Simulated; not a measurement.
```
CELL_PARAMETERS angstrom
      0.00000     2.85590     2.85590
      2.85590     0.00000     2.85590
      2.85590     2.85590     0.00000
ATOMIC_POSITIONS crystal
  Ca 0.00000 0.00000 0.00000
  S  0.50000 0.50000 0.50000
```

Levels: band masses from PBE, rigid bands; dielectric response from r2SCAN.

### Question
Estimate the Fröhlich constants, and say whether a simple formula can give the polar-limited mobilities at 300 K.

### Answer
electrons: mass 0.44 mₑ, α = 1.47, intermediate coupling to a stiff mode, where neither simple mobility formula holds; holes: mass 0.88 mₑ, α = 2.1, intermediate coupling to a stiff mode, where neither simple mobility formula holds (ε∞ 4.6, static ε 10.8, LO 43 meV).

Model: isotropic Fröhlich coupling of one parabolic band to one effective longitudinal optical (LO) phonon, from the dielectric constants and phonon modes at the zone centre, chosen so that α equals the sum over the polar modes. Acoustic, nonpolar, intervalley and impurity scattering are left out, and they lower the mobility further; with several valleys or bands the averaged mass is a rough stand-in. Semilocal functionals tend to overestimate ε∞, which makes α low and the mobility high.
